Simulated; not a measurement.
# A constructed model of the (110) surface of bcc Mo, a pseudomorphic layer of Ni in the host's stacking (bottom of the slab: a bare face, its two planes held)

Computed with PBE (plane waves to 420 eV, PAW).

Slab: 7 atoms, 13.6 Å thick at the start with caps and adatoms (thin: gaps and levels are the slab's own); k 14x14x1, smearing 0.1 eV, dipole-corrected; 2 atoms held, the rest relaxed; symmetry of the start imposed; spin-polarised, no spin-orbit, no U. The starting moment vanished. It is one candidate, not shown to be the stable structure of the face.

```
Property                                        Value
-----------------------------  ----------------------
work function of the top face                 4.34 eV
energy released by relaxation                 0.64 eV
magnetic moment of the cell                   0.00 μB
cost                           roughly 9 core-minutes
```
